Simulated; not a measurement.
**BePd (model structure, within 0.1 Å of Pm-3m, No. 221, 2 atoms in the cell): properties by level of theory**

| level (code) | bulk modulus B0 (GPa) | cohesive energy (eV/atom) |
|---|---|---|
| LDA | 203 | [?] |
| PBE | 173 | [?] |
| PBEsol | 188 | 4.83 |

Question: What belongs in the gaps?

Answer: 
- LDA, cohesive energy (eV/atom): 5.28
- PBE, cohesive energy (eV/atom): 4.30

Caveats: the bulk modulus is −V dP/dV from two relaxed cells at ±2 % in volume (LDA, PBE, PBEsol). The program's density-functional and Hartree–Fock values are scalar-relativistic unless marked +SOC, with PAW data made under PBE.

Unless a cell is named, each level is at its own relaxed cell (LDA 10.66, PBE 11.32, PBEsol 10.96 Å³/atom).

Free atoms are spin-polarised, in the lowest state found; at levels without +SOC their spin–orbit coupling is left out.

The computed numbers hold no vibrational or temperature effects.

A model structure was made by putting elements into a prototype or built by hand; it is no filed structure, need not be a known phase, and can be a saddle point held by its symmetry.
